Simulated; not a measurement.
CaTiO₃ (Pnma, No. 62), treated with PBEsol (plane waves, PAW).

Numerical settings: plane-wave cutoff 520 eV, 6×6×6 k mesh, Fermi–Dirac smearing 0.01 eV, no spin polarisation, scalar-relativistic PAW data made under PBE.

Properties against volume:

Shape and atoms are relaxed at each volume.

```json
[
 {"V (Å³/atom)": "10.573", "P (GPa)": "8.28", "direct gap at Γ (eV)": "2.490"},
 {"V (Å³/atom)": "10.793", "P (GPa)": "3.92", "direct gap at Γ (eV)": "2.459"},
 {"V (Å³/atom)": "11.013", "P (GPa)": "0.00", "direct gap at Γ (eV)": "2.428"},
 {"V (Å³/atom)": "11.233", "P (GPa)": "-3.53", "direct gap at Γ (eV)": "2.397"},
 {"V (Å³/atom)": "11.454", "P (GPa)": "-6.71", "direct gap at Γ (eV)": "2.363"}
]
```

A straight line through the gaps at Γ against ln V gives a volume deformation potential dE_g(Γ)/d ln V of -1.6 eV: the gap at Γ widens under compression.

Note: the relaxation could not lower the start's symmetry, so the cell can be a saddle point above a distorted one.

The program is a quantum-chemistry and plane-wave code.
